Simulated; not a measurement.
# Response to strain in Na2S

Take Na$_{2}$S in the anti-fluorite structure (space group Fm-3m, No. 225; a = 6.568 Å) as the base. Axes: x, y, z lie along the cube axes.

Strains are applied to the cell and any free atomic positions relax; under biaxial strain the out-of-plane vector relaxes too.

Method: DFT with PBE, PAW potentials and a 420 eV plane-wave cutoff, without spin-orbit coupling.

Notes on the quantities. pressure: mean of the normal stresses, compression positive.

| variant | shortest interatomic distance | band gap | ratio −ε⊥/ε∥ | pressure |
|---|---|---|---|---|
| base | 2.844 Å | 2.45 eV | – | 0.00 GPa |
| biaxial strain −2.50 %, plane normal [001], relaxed out of plane | 2.811 Å | 2.53 eV | 0.60 | 1.07 GPa |
| biaxial strain −1.50 %, plane normal [001], relaxed out of plane | 2.824 Å | 2.50 eV | 0.59 | 0.63 GPa |
| biaxial strain −1.00 %, plane normal [001], relaxed out of plane | 2.831 Å | 2.48 eV | 0.59 | 0.41 GPa |
| biaxial strain −0.50 %, plane normal [001], relaxed out of plane | 2.837 Å | 2.47 eV | – | 0.21 GPa |
| biaxial strain +0.50 %, plane normal [001], relaxed out of plane | 2.851 Å | 2.41 eV | – | -0.20 GPa |
| biaxial strain +1.00 %, plane normal [001], relaxed out of plane | 2.858 Å | 2.38 eV | 0.53 | -0.40 GPa |
| biaxial strain +1.50 %, plane normal [001], relaxed out of plane | 2.865 Å | 2.35 eV | 0.55 | -0.58 GPa |
| biaxial strain +2.50 %, plane normal [001], relaxed out of plane | 2.879 Å | 2.29 eV | 0.54 | -0.94 GPa |
| biaxial strain +3.00 %, plane normal [001], relaxed out of plane | 2.887 Å | 2.25 eV | 0.53 | -1.12 GPa |

Whether these cells are dynamically stable was not tested.
